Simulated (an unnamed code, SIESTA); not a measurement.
An unnamed-code input for a self-consistent single point of GaSe (P6_3/mmc, 8 atoms in the cell) (DFT, PBE, plane waves, PAW files):

Unnamed-code input:
```yaml
crystal:
  lattice:
    - [3.717083, 0.000000, 0.000000]
    - [-1.858542, 3.219088, 0.000000]
    - [0.000000, 0.000000, 16.282551]
  atoms:
    - { symbol: Ga, position: [0.333333, 0.666667, 0.176140] }
    - { symbol: Ga, position: [0.666667, 0.333333, 0.823860] }
    - { symbol: Ga, position: [0.666667, 0.333333, 0.676140] }
    - { symbol: Ga, position: [0.333333, 0.666667, 0.323860] }
    - { symbol: Se, position: [0.333333, 0.666667, 0.606130] }
    - { symbol: Se, position: [0.666667, 0.333333, 0.393870] }
    - { symbol: Se, position: [0.666667, 0.333333, 0.106130] }
    - { symbol: Se, position: [0.333333, 0.666667, 0.893870] }
basis:
  ecutwfc: 420.0
kpoints:
  mp_grid: { grid: [5, 5, 1] }
hamiltonian:
  xc: pbe
  pseudopotentials: { paw: { folder: ./paw }, kind: paw }
scf:
  occupations: { method: fixed }
output:
  forces: true
  eigenvalues: true
  stress: true
```

Write the same calculation as an input for SIESTA.

This is the input that was run; spellings and numerical settings could be chosen otherwise.

```
# files in the folder: Ga.psml Se.psml (PseudoDojo PBE standard)
SystemName  GaSe
SystemLabel siesta

NumberOfAtoms                8
NumberOfSpecies              2
%block ChemicalSpeciesLabel
  1 31 Ga
  2 34 Se
%endblock ChemicalSpeciesLabel
LatticeConstant              1.0 Ang
%block LatticeVectors
     3.717083000    0.000000000    0.000000000
    -1.858542000    3.219088000    0.000000000
     0.000000000    0.000000000   16.282551000
%endblock LatticeVectors
AtomicCoordinatesFormat      Ang
%block AtomicCoordinatesAndAtomicSpecies
    -0.000002192    2.146059740    2.868008533  1
     1.858543192    1.073028260   13.414542467  1
     1.858543192    1.073028260   11.009284033  1
    -0.000002192    2.146059740    5.273266967  1
    -0.000002192    2.146059740    9.869342638  2
     1.858543192    1.073028260    6.413208362  2
     1.858543192    1.073028260    1.728067138  2
    -0.000002192    2.146059740   14.554483862  2
%endblock AtomicCoordinatesAndAtomicSpecies

XC.functional                GGA
XC.authors                   PBE
PAO.BasisSize                DZP
PAO.EnergyShift              0.005 Ry
MeshCutoff                   350 Ry
%block kgrid.MonkhorstPack
    5   0   0  0.0
    0   5   0  0.0
    0   0   1  0.0
%endblock kgrid.MonkhorstPack
OccupationFunction           FD
ElectronicTemperature        10 K

MaxSCFIterations             150
SCF.Mixer.Method             Pulay
SCF.Mixer.Weight             0.1
SCF.Mixer.History            6
SCF.DM.Tolerance             1.0E-04
Diag.ParallelOverK           true
WriteForces                  true
```

Basis, cutoffs, solver keys and any potentials are the target program's own. This input uses DFT, GGA PBE, numerical atomic orbitals DZP, PseudoDojo PBE standard norm-conserving potentials (rewritten from UPF to PSML).

The starting cell comes from a database of computed structures (which also holds hypothetical and non-ambient phases and stackings), without a prior relaxation at this level. Its lattice was rescaled by a random factor within 2.5 % of one. For this run, on top of that: lattice scaled by 0.98.
